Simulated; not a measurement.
NaCl with two functionals, uniaxial stress, 2 GPa compression along z

Base system: NaCl in the rock salt structure (space group Fm-3m, No. 225; a = 5.6955 Å). Axes: x, y, z lie along the cube axes.

(Cell as relaxed with PBE.)

Levels (PAW): PBE (420 eV, spin-orbit coupling left out); r2SCAN (500 eV, no spin-orbit coupling).

Each level relaxes its own structure.

```json
[
 {"base": "volume per atom", "PBE": "23.09 Å³", "r2SCAN": "22.04 Å³"},
 {"base": "lattice parameter a", "PBE": "5.696 Å", "r2SCAN": "5.608 Å"},
 {"base": "band gap", "PBE": "5.00 eV", "r2SCAN": "5.97 eV"}
]
```

The change: uniaxial stress, 2 GPa compression along z; all other stress components relax to zero.

```csv
quantity,PBE,r2SCAN
shortest interatomic distance,2.743 Å,?
"valence-band top at Γ (three highest levels, from the VBM)","0.00, 0.00, -0.04 eV",?
secant Young's modulus along z,54 GPa,?
energy relative to the base (free energy F),+5.0 meV/atom,?
```

Problem. Given the PBE results, estimate those of r2SCAN.

Solution. 
- shortest interatomic distance, r2SCAN: 2.721 Å
- valence-band top at Γ (three highest levels, from the VBM), r2SCAN: 0.00, 0.00, -0.03 eV
- secant Young's modulus along z, r2SCAN: 67 GPa
- energy relative to the base (free energy F), r2SCAN: +3.9 meV/atom

PBE's shortest interatomic distance lies 0.022 Å above r2SCAN's (0.8 %); PBE's secant Young's modulus along z lies 13 GPa below r2SCAN's; PBE's energy relative to the base lies 1.1 meV/atom above r2SCAN's. Neither level is exact; r2SCAN is the comparison here, not a measurement.

Load acts through the strain it causes; cell and atoms are relaxed under it. Stability under load was not tested beyond the relaxation.
